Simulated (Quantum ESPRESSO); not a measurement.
**Variants of one calculation on GaN (P6_3mc, 12 atoms in the cell)**

```
GaN
1.0
    3.27092     0.00000     0.00000
   -1.63546     2.83270     0.00000
    0.00000     0.00000    16.05024
Ga N
6 6
Direct
  0.00000   0.00000   0.00000
  0.00000   0.00000   0.50000
  0.66667   0.33333   0.83325
  0.33333   0.66667   0.33325
  0.66667   0.33333   0.16650
  0.33333   0.66667   0.66650
  0.00000   0.00000   0.87460
  0.00000   0.00000   0.37460
  0.66667   0.33333   0.70785
  0.33333   0.66667   0.20785
  0.66667   0.33333   0.04150
  0.33333   0.66667   0.54150
```

Base run A: PBE, GBRV 1.5 ultrasoft (PBE) pseudopotentials (Quantum ESPRESSO), self-consistent single point.

Its settings: ecutwfc = 50 Ry; ecutrho = 250 Ry; occupations = smearing; smearing = cold; degauss = 0.0099958 Ry; potentials = {Ga: ga_pbe_v1.4.uspp.F.UPF, N: n_pbe_v1.2.uspp.F.UPF}; K_POINTS = automatic 5 5 1 1 1 1; conv_thr = 1e-11 Ry; mixing_beta = 0.5.

The starting cell was generated: these elements placed on a structure prototype, without a prior relaxation; it need not be a known phase or ordering of this composition. Its lattice was rescaled by a random factor within 2.5 % of one. In the base run, with a pressure of about -8 GPa the cell is away from its equilibrium volume at this level. The shifted mesh does not hold Γ, so a gap read on it misses any band edge there.

ΔF is the free energy per atom less that of run A. A dash stands where there is no value to compare (another energy zero or no entropy term, no result, no spin, no clean gap, or a mesh too coarse for one). Absolute energies have different zeros for different potentials, functionals, Hubbard and dispersion terms and are not compared across them.

Runs:
- B: smearing: cold → mp; degauss: 0.0099958 Ry → 0.02205 Ry
- C: occupations: smearing → tetrahedra_opt; smearing: cold → default; degauss: 0.0099958 Ry → default
- D: ecutwfc: 50 Ry → 85 Ry; ecutrho: 250 Ry → default; pseudopotentials: {Ga: ga_pbe_v1.4.uspp.F.UPF, N: n_pbe_v1.2.uspp.F.UPF} → {Ga: Ga.upf, N: N.upf} (PseudoDojo fully relativistic norm-conserving PBE potentials, run without spin–orbit coupling)

```json
[
 {"run": "A", "ΔF (meV/atom)": "0.00", "pressure (GPa)": "-8.01", "largest force (eV/Å)": "0.073", "gap on the mesh (eV)": "2.724", "valence electrons": "144"},
 {"run": "B", "ΔF (meV/atom)": "0.00", "pressure (GPa)": "-8.01", "largest force (eV/Å)": "0.073", "gap on the mesh (eV)": "2.724", "valence electrons": "144"},
 {"run": "C", "ΔF (meV/atom)": "0.00", "pressure (GPa)": "-8.01", "largest force (eV/Å)": "0.073", "gap on the mesh (eV)": "2.724", "valence electrons": "144"},
 {"run": "D", "ΔF (meV/atom)": "–", "pressure (GPa)": "-7.84", "largest force (eV/Å)": "0.072", "gap on the mesh (eV)": "2.731", "valence electrons": "108"}
]
```

Run D against A: The pressure goes from -8.01 to -7.84 GPa, the largest force hardly changes (0.073 to 0.072 eV/Å) and the gap on the mesh moves little (2.724 to 2.731 eV).

Run C against A: The free energy stays essentially unchanged (within 1 meV/atom), the pressure stays at -8.01 GPa, the largest force stays at 0.073 eV/Å and the gap on the mesh stays at 2.724 eV.

Run B against A: The free energy stays essentially unchanged (within 1 meV/atom), the pressure stays at -8.01 GPa, the largest force stays at 0.073 eV/Å and the gap on the mesh stays at 2.724 eV.
